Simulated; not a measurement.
Consider GaAs in the zinc blende structure (space group F-43m, No. 216; a = 5.7461 Å).

(Cell as relaxed with PBE.)

Levels (PAW, earlier PAW set): PBE (420 eV, without spin-orbit coupling); r2SCAN (500 eV, no spin-orbit coupling).

Each level relaxes its own structure.

| base | PBE | r2SCAN |
|---|---|---|
| volume per atom | 23.71 Å³ | 22.73 Å³ |
| lattice parameter a | 5.746 Å | 5.666 Å |
| band gap | 0.16 eV | 0.97 eV |

Modification: a hydrostatic pressure of 60 GPa.

```tsv
quantity	PBE	r2SCAN
shift of the gap caused by the change	+0.41 eV	-0.12 eV
lattice parameter a	5.032 Å	5.014 Å
band gap	0.58 eV	0.85 eV
```

PBE's shift of the gap caused by the change lies 0.536 eV above r2SCAN's; PBE's lattice parameter a lies 0.018 Å above r2SCAN's (0.4 %); PBE's band gap lies 0.27 eV below r2SCAN's. Neither level is exact; r2SCAN is the comparison here, not a measurement.

Load acts through the strain it causes; cell and atoms are relaxed under it. No phonon test of stability was made. Measured, GaAs leaves this structure (for a Cmcm phase) near 15 GPa (room temperature; as listed in arXiv:1906.07825). The gap of GaAs depends strongly on the level of theory: without load, PBE gives 0.16 eV and r2SCAN 0.97 eV.
